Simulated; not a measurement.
Start from Au in the fcc (Cu type) structure (space group Fm-3m, No. 225; a = 4.158 Å; relaxed with 0.1 eV smearing). Axes: x, y, z lie along the cube axes.

Method: PBE, PAW, 420 eV (without spin-orbit coupling).

Before the change:

* **Shortest interatomic distance**: 2.940 Å

It is then changed as follows: the cell is compressed by 1.00 % along z with no lateral relaxation; the atoms relax in the strained cell.

Q: Estimate the effect on the energy relative to the base, stress and shortest interatomic distance.

A: The energy grows by 0.9 meV/atom; the stress (xx, yy, zz, yz, xz, xy; compression positive) comes out as (1.4, 1.4, 1.6, 0.0, 0.0, 0.0) GPa; the shortest interatomic distance decreases by 0.015 Å (2.940 Å → 2.925 Å).

Stability against distortions was not tested.
